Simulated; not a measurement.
ZnS under load (space group R3m), the program with r2SCAN with spin-orbit coupling, rigid bands. Condition of this run: uniaxial stress along [111] of 1 GPa (compression positive) (the target of the relaxation). Band gap 2.68 eV, N_c = 2.28e18 cm⁻³ and N_v = 2.80e19 cm⁻³ at 300 K, direction-averaged conductivity masses of 0.206 mₑ (electrons) and 0.760 mₑ (holes). Take k_BT = 0.02585 eV.

Q: Find the intrinsic carrier density and the intrinsic Fermi level.

A: n_i = √(N_c N_v) exp(−E_g/2k_BT) = 7.99e18 × exp(−51.83) = 2.5e-4 cm⁻³. The level lies (k_BT/2) ln(N_v/N_c) = 32 meV from mid-gap (positive towards the conduction band). Each 0.1 eV added to the gap lowers n_i by a factor of 6.9.

Q: What thermal injection velocity √(2k_BT/πm) do the direction-averaged masses give?

A: 1.19e7 cm/s for electrons and 6.17e6 cm/s for holes, a ratio of √(m_h/m_e) = 1.92, for dilute carriers. Holes are much lighter along the [111] stress axis than across it, so the hole figure is only a rough guide and a real ballistic channel's limit depends on its direction.

Rigid bands with the computed gap; masses take one relaxation time for all states.
